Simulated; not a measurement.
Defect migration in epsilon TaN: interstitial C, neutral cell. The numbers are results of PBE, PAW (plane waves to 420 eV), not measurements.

Settings: 72 host sites, the relaxed PBE lattice, a 2×2×2 k-point mesh shifted by half a step along c, smearing 0.10 eV, spin-restricted, no image-charge correction. Energies are static. Spin-orbit coupling is left out. Sites that were not tried may lie lower.

Barriers: single points on a 3×3×3 k-point mesh shifted by half a step along c at the bands' geometries (they differ from the bands' own by up to 0.26 eV, and are uncertain by about as much).

The step: C moves alone to another site. Atoms about the jump, Cartesian Å from the middle of the jump, before and after:

```
atom     x0     y0     z0     x1     y1     z1
----  -----  -----  -----  -----  -----  -----
C1     0.00  -1.11   0.00   0.00   1.11   0.00
Ta2   -0.65   0.01   1.53  -0.65  -0.01   1.53
Ta3   -0.65   0.01  -1.53  -0.65  -0.01  -1.53
N4     1.47   0.06   1.53   1.47  -0.06   1.53
N5     1.47   0.06  -1.53   1.47  -0.06  -1.53
Ta6    1.99  -1.50   0.00   1.99  -1.51   0.00
Ta7    1.99   1.51   0.00   1.99   1.50   0.00
N8    -1.75  -1.80   1.53  -1.68  -1.80   1.47
N9    -1.75  -1.80  -1.53  -1.68  -1.80  -1.47
N10   -1.68   1.80  -1.47  -1.75   1.80  -1.53
N11   -1.68   1.80   1.47  -1.75   1.80   1.53
N12    0.98  -2.81   1.53   0.95  -2.76   1.46
N13    0.98  -2.81  -1.53   0.95  -2.76  -1.46
N14    0.95   2.76   1.46   0.98   2.81   1.53
N15    0.95   2.76  -1.46   0.98   2.81  -1.53
Ta16  -0.66  -3.03   0.00  -0.64  -3.01   0.00
Ta17  -0.64   3.01   0.00  -0.66   3.03   0.00
Ta18   1.97  -1.50  -2.93   1.99  -1.53  -2.93
Ta19   1.97  -1.50   2.93   1.99  -1.53   2.93
Ta20   1.99   1.53   2.93   1.97   1.50   2.93
Ta21   1.99   1.53  -2.93   1.97   1.50  -2.93
Ta22  -3.27  -1.53   0.00  -3.25  -1.50   0.00
Ta23  -3.25   1.50   0.00  -3.27   1.53   0.00
N24    3.57  -1.78  -1.48   3.57  -1.78  -1.46
N25    3.57  -1.78   1.48   3.57  -1.79   1.46
N26    3.57   1.79   1.46   3.57   1.78   1.48
N27    3.57   1.78  -1.46   3.57   1.78  -1.48
```

Q: Where do these atoms stand at the saddle point, and how high is it?

A: 
```json
[
 {"atom": "C1", "x": "0.30", "y": "0.00", "z": "0.00"},
 {"atom": "Ta2", "x": "-0.67", "y": "0.00", "z": "1.69"},
 {"atom": "Ta3", "x": "-0.67", "y": "0.00", "z": "-1.69"},
 {"atom": "N4", "x": "1.51", "y": "0.00", "z": "1.71"},
 {"atom": "N5", "x": "1.51", "y": "0.00", "z": "-1.72"},
 {"atom": "Ta6", "x": "1.96", "y": "-1.42", "z": "0.00"},
 {"atom": "Ta7", "x": "1.96", "y": "1.42", "z": "0.00"},
 {"atom": "N8", "x": "-1.68", "y": "-1.77", "z": "1.47"},
 {"atom": "N9", "x": "-1.68", "y": "-1.77", "z": "-1.47"},
 {"atom": "N10", "x": "-1.68", "y": "1.78", "z": "-1.47"},
 {"atom": "N11", "x": "-1.68", "y": "1.78", "z": "1.47"},
 {"atom": "N12", "x": "0.92", "y": "-2.72", "z": "1.45"},
 {"atom": "N13", "x": "0.92", "y": "-2.72", "z": "-1.45"},
 {"atom": "N14", "x": "0.92", "y": "2.72", "z": "1.45"},
 {"atom": "N15", "x": "0.92", "y": "2.72", "z": "-1.45"},
 {"atom": "Ta16", "x": "-0.66", "y": "-3.06", "z": "0.00"},
 {"atom": "Ta17", "x": "-0.66", "y": "3.07", "z": "0.00"},
 {"atom": "Ta18", "x": "2.00", "y": "-1.53", "z": "-2.95"},
 {"atom": "Ta19", "x": "2.00", "y": "-1.53", "z": "2.95"},
 {"atom": "Ta20", "x": "2.00", "y": "1.53", "z": "2.95"},
 {"atom": "Ta21", "x": "2.00", "y": "1.53", "z": "-2.95"},
 {"atom": "Ta22", "x": "-3.28", "y": "-1.51", "z": "0.00"},
 {"atom": "Ta23", "x": "-3.28", "y": "1.51", "z": "0.00"},
 {"atom": "N24", "x": "3.55", "y": "-1.78", "z": "-1.45"},
 {"atom": "N25", "x": "3.55", "y": "-1.78", "z": "1.44"},
 {"atom": "N26", "x": "3.55", "y": "1.79", "z": "1.44"},
 {"atom": "N27", "x": "3.55", "y": "1.79", "z": "-1.45"}
]
```
It lies 1.99 eV above the start and 1.99 eV above the end. The saddle point's order was not checked, and it lies on a symmetry element of the cell, where a band can be held.
